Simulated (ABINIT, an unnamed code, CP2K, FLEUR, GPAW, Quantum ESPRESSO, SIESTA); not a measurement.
# Code comparison for AgGaS2 (I-42d, 8 atoms in the cell)

Self-consistent single point.

```
CELL_PARAMETERS angstrom
     -2.94365     2.94365     5.26382
      2.94365    -2.94365     5.26382
      2.94365     2.94365    -5.26382
ATOMIC_POSITIONS crystal
  Ga 0.50000 0.50000 0.00000
  Ga 0.25000 0.75000 0.50000
  Ag 0.00000 0.00000 0.00000
  Ag 0.75000 0.25000 0.50000
  S  0.87500 0.83500 0.46000
  S  0.16500 0.62500 0.04000
  S  0.37500 0.41500 0.54000
  S  0.58500 0.12500 0.96000
```

All programs got the same cell, k-point mesh and kind of occupations (in the unnamed code's words: kpoints.mp_grid.grid = 4 4 4; scf.occupations.method = fermi_dirac; scf.occupations.width = 0.02 eV); potentials, basis and cutoffs are each program's usual ones.

| code | model | pressure (GPa) | largest force (eV/Å) | gap on the mesh (eV) | k-points | cutoff |
|---|---|---|---|---|---|---|
| CP2K | PBE, GPW, DZVP-MOLOPT-SR-GTH basis, GTH-PBE potentials (GTH_POTENTIALS) | -1.23 | 0.052 | 0.852 | 36 | grid 600 Ry |
| FLEUR | PBE, all-electron FLAPW (FLEUR), scalar-relativistic valence | – | 0.116 | 0.882 | 13 | Kmax 4 1/bohr |
| GPAW | PBE, GPAW PAW datasets PBE (gpaw-data 1.0.1) | -0.94 | 0.213 | 0.887 | 13 | 600 eV |
| SIESTA | GGA PBE, numerical atomic orbitals DZP, PseudoDojo PBE standard norm-conserving potentials (rewritten from UPF to PSML) | -0.75 | 0.251 | 1.002 | 44 | grid 300 Ry |
| ABINIT | PBE, norm-conserving pseudopotentials (PseudoDojo nc-sr-05 PBE standard) | -1.63 | 0.080 | 0.884 | 13 | 82 Ry |
| unnamed code | PBE, PAW files | -1.68 | 0.074 | 0.884 | 13 | default |
| Quantum ESPRESSO | PBE, PseudoDojo standard norm-conserving (PBE) pseudopotentials | -1.60 | 0.080 | 0.884 | 13 | 85 Ry |

A dash marks a value that a program does not give, or that is left out as unsure.

Gaps are read on the mesh.

The spread over the programs that give each value: largest force within 0.199 eV/Å; gap on the mesh within 0.150 eV.

The starting cell has typed, rounded lattice constants, without a prior relaxation at this level. Its lattice was rescaled by a random factor within 2.5 % of one.

Question: Why do the programs differ, and what cannot be compared?

Answer: Differences of this kind can come from the potentials, where these differ, and from what each basis and cutoff leave unconverged. The valence holds different numbers of electrons (CP2K 72, FLEUR 84, GPAW 64, SIESTA 88, ABINIT 88, the unnamed code 88, Quantum ESPRESSO 88). The zero of total energies and Fermi levels follows the potentials and each program's conventions, so they are not compared here. CP2K and SIESTA use small atom-centred bases, whose incompleteness enters pressures, forces and empty levels differently from a plane-wave cutoff. FLEUR treats all electrons, but the usual bases taken here (sphere radii, linearisation, local orbitals, empty states) were not tested for convergence, so the values are no reference for the others. The unnamed code's pressure is given at a fixed set of plane waves, as the other plane-wave codes print theirs; with its correction for the finite basis it is -1.65 GPa. The programs reduce the same mesh by symmetry to different extents, which changes the work and not the result.

Keys are those of the unnamed code.
